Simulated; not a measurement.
An input (r2SCAN (plane waves to 500 eV, PAW, without spin-orbit coupling), earlier PAW set):

Input:
```yaml
crystal:
  lattice:
    - [3.7173409545, 0, 0]
    - [0, 3.7173409545, 0]
    - [0, 0, 5.9962003541]
  atoms:
    - { symbol: Pd, position: [0, 0, 0] }
    - { symbol: S, position: [0.5, 0.5, 0.5] }
    - { symbol: Zn, position: [0.5, 0, 0.7343095574] }
    - { symbol: Zn, position: [0, 0.5, 0.2656904426] }
basis: { ecutwfc: 500, ecutrho_ratio: 4, xc_grid: 4, fft_grid_basis: typed }
kpoints: { mp_grid: { grid: [13, 13, 8] } }
hamiltonian:
  xc: r2scan
  dispersion: none
  pseudopotentials: { paw: { folder: ./paw }, kind: paw }
scf: { occupations: { method: fermi_dirac, width: 0.05 }, convergence: { dr2_threshold: 0.0000000004 } }
output: { forces: true, stress: true }
checkpoint: { write: state.ck, write_every: 1000 }
```

Q: Which symmetry and how many k-points will the program report, and about how many plane waves at Γ?

A: Space group P-4m2 (ITA 115) with 8 operations, k-points 140 of 1352, and 2101 plane waves at Γ.

Each cell is one ordered arrangement of few atoms, which overstates ordering effects compared with a random alloy. No phonon test of stability was made. All final runs are without spin polarisation. The cell was made from ZnS by this change: x(Pd) = 0.5, 4 atoms, P-4m2.
